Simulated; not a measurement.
Adsorption energy and surface dipole of H on the 1x1 (110) surface of IrAl (cut with top plane Al + Ir), one in a 2x2 cell, started at the site 'bridge Ir-Ir (span 3.0 Å)', worked from the runs' numbers; total energies count from the potentials' own zero.

Host crystal: IrAl, a metal or without a clear band gap (PBE).

These are PBE (plane waves to 420 eV, PAW) values and carry that method's errors.

Slab: 33 atoms, 6.6 Å thick at the start under the adsorbate (thin: gaps and levels are the slab's own); k 5x4x1, smearing 0.1 eV, dipole-corrected; 16 atoms held, the rest relaxed; start symmetry kept, larger cells not searched; no spin, no spin-orbit, no U, no dispersion correction. At the end it is bonded to 2 Ir. In PBE it is, or lies within 0.03 eV of, the lowest of the starts that converged.

```json
[
 {"quantity": "slab with the adsorbate", "value": "-199598.834 eV"},
 {"quantity": "clean slab, same cell and mesh", "value": "-199582.545 eV"},
 {"quantity": "reference, ½ H2(g)", "value": "-15.872 eV"},
 {"quantity": "area of the cell", "value": "51.44 Å²"},
 {"quantity": "change of the step from the bottom to the top vacuum level", "value": "-0.038 eV"}
]
```

### Question
What is the adsorption energy against this reference?

### Answer
E(slab + adsorbate) − E(slab) − E(reference) = -0.42 eV, so in this state the adsorbate is more stable than in the reference, at a coverage of 1.94 a nm².
